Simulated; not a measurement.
Cost and result by functional for the surface energy of the (10-11) surface of quartz-type GeO2 (a metastable polymorph) in its 1x1 cell (cut with top plane O, bottom plane O), outermost plane spacing 0.45 Å in the ideal cut (in the relaxation 4 Ge–O bonds formed and 2 broke; 2 Ge–Ge pairs also came close, which in this stoichiometric oxide are contacts, not bonds), in the program (plane waves, PAW). Single points on the PBE structure, on one kind of machine; costs are rough ratios of the slab run's core time (references not counted) to the cheapest single point. r2SCAN's cost holds its higher cutoff (500 against 420 eV). Differences are taken against HSE06 for comparison alone: no measured value is at hand, so the table doesn't rank accuracy. HSE06 ran on a coarser k-mesh, which lowers its cost and may carry part of its shift.

Slab: 36 atoms, Ge12O24, 12.9 Å thick at the start; k 5x4x1, smearing 0.025 eV, dipole-corrected; all atoms relaxed; held to the start's symmetry, so lower structures may exist; no spin, no spin-orbit, no U. These notes are the PBE run's.

```json
[
 {"functional": "LDA", "relative cost": "1", "surface energy (J/m²)": "0.73", "less HSE06 (J/m²)": "0.01"},
 {"functional": "PBEsol", "relative cost": "1", "surface energy (J/m²)": "0.64", "less HSE06 (J/m²)": "-0.08"},
 {"functional": "RPBE", "relative cost": "1", "surface energy (J/m²)": "0.58", "less HSE06 (J/m²)": "-0.14"},
 {"functional": "r2SCAN", "relative cost": "2", "surface energy (J/m²)": "0.78", "less HSE06 (J/m²)": "0.06"},
 {"functional": "HSE06", "relative cost": "20", "surface energy (J/m²)": "0.72", "less HSE06 (J/m²)": "0.00"},
 {"functional": "PBE (the relaxed run's value)", "relative cost": "–", "surface energy (J/m²)": "0.64", "less HSE06 (J/m²)": "-0.08"}
]
```

The values span 0.20 J/m², while the single points' costs differ by a factor of roughly 20. Differences are of unrounded values.

The program is a quantum-chemistry and plane-wave code.
